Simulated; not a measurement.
We consider antifluorite Na₂O, described by HSE06-D3(BJ) (plane waves, PAW).

Numerical settings: plane-wave cutoff 460 eV, 8×8×8 k mesh, Fermi–Dirac smearing 0.01 eV, scalar-relativistic PAW data made under PBE.

Computed points:

```
V (Å³/atom)  E − E_lowest (meV/atom)  P (GPa)
-----------  -----------------------  -------
12.311                          6.75     3.49
12.602                          1.98     1.81
12.959                          0.00     0.00
13.283                          1.46    -1.42
13.607                          5.62    -2.66
```

Problem. Estimate the bulk modulus from the pressures at 12.602 and 13.283 Å³/atom, and compare it with a fit to all energies.

Solution. B = −V dP/dV. Between V = 12.602 and 13.283 Å³/atom, dP/dV = (-1.42 − (1.81))/(13.283 − 12.602) = -4.74 GPa per Å³/atom; at the midpoint 12.942 Å³/atom this gives B ≈ 61.4 GPa. The third-order Birch–Murnaghan fit gives V0 = 12.960 Å³/atom, B0 = 60.8 GPa, B′ = 4.3, which lies 1 % below that estimate.

Measured, for comparison: equilibrium volume per atom 14.25 Å³/atom (room temperature, no zero-point or thermal correction; as tabulated in Shukla et al. (1998), arXiv:cond-mat/9803380). Computed (rounded) less measured: equilibrium volume per atom -9.1 %.

Computed values are for the static lattice.

It cost very roughly 6 core-minutes of CPU time.

The program is a quantum-chemistry and plane-wave code.
